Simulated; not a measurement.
**CH3 on the 1x1 (100) surface of monoclinic ZrO2 (cut with top plane 2 O), one in a 1x1 cell, started at the site 'top O'**

Host crystal: monoclinic ZrO2, with a band gap (PBE, scalar-relativistic without spin-orbit coupling).

All values below come from r2SCAN, at the PBE geometry and the start's symmetry (plane waves to 500 eV, PAW).

Slab: 28 atoms, 9.4 Å thick at the start under the adsorbate (thin: gaps and levels are the slab's own); k 4x4x1, smearing 0.01 eV, dipole-corrected; single point; no symmetry held, on the structure that PBE left; spin-polarised, no spin-orbit, no U, no dispersion correction. The starting moment vanished. The program's check for a lower electronic state was not made. At the end it is bonded to O. In PBE it is, or lies within 0.03 eV of, the lowest of the starts that converged; the order may differ at this level.

The adsorption energy against CH4(g) − ½ H2(g) at the same level comes out as 2.10 eV and the gap of the slab on its k-mesh comes out as 0.15 eV. The highest filled level below the top vacuum level comes out as 2.08 eV and the change of the step from the bottom to the top vacuum level, against the clean slab is -2.07 eV. The height of the binding atom over the mean of the host atoms within 0.3 Å of the top one comes out as 1.481 Å and the magnetic moment of the cell is 0.00 μB. The nearest host atoms of the binding atom comes out as O at 1.42 Å, O at 3.11 Å, Zr at 3.22 Å and the caution comes out as the clean host was not checked against rearrangement in a larger or rattled cell. The cost is around 9 core-minutes (rough).

A negative adsorption energy means that the adsorbate is more stable on the surface than in its reference.
